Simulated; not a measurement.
How far PBE and PBEsol part for CaTiO3, strain tensor (xx, yy, zz, yz, xz, xy) = (−0.40, −0.79, +0.31, −0.01, −0.30, +0.53) %

Base system: CaTiO$_{3}$ in the cubic perovskite structure (space group Pm-3m, No. 221; a = 3.8824 Å; a model cell). Axes: x, y, z lie along the cube axes.

(Cell as relaxed with PBE.)

Levels (PAW, earlier PAW set): PBE (420 eV, no spin-orbit coupling); PBEsol (420 eV, without spin-orbit coupling).

Each level relaxes its own structure.

```
base                      PBE    PBEsol
-------------------  --------  --------
volume per atom      11.70 Å³  11.34 Å³
lattice parameter a   3.882 Å   3.841 Å
band gap              1.90 eV   1.89 eV
```

Modification: the symmetric strain tensor [-0.0040 0.0053 -0.0030; 0.0053 -0.0079 0.0000; -0.0030 0.0000 0.0031]; the atoms relax in the strained cell.

| quantity | PBE | PBEsol |
|---|---|---|
| energy relative to the base (free energy F) | +1.6 meV/atom | ? |
| shortest interatomic distance | 1.926 Å | ? |
| smallest direct gap | 2.30 eV | ? |

Q: Predict the PBEsol column.

A: 
- energy relative to the base (free energy F), PBEsol: +1.6 meV/atom
- shortest interatomic distance, PBEsol: 1.906 Å
- smallest direct gap, PBEsol: 2.28 eV

PBE's shortest interatomic distance lies 0.020 Å above PBEsol's (1.1 %); PBE's smallest direct gap lies 0.02 eV above PBEsol's; the two agree on the energy relative to the base. Neither level is exact; PBEsol is the comparison here, not a measurement.

Whether these cells are dynamically stable was not tested. The final runs are not spin-polarised. Many cubic perovskites are stable only at high temperature; tilts and polar distortions were not tested.
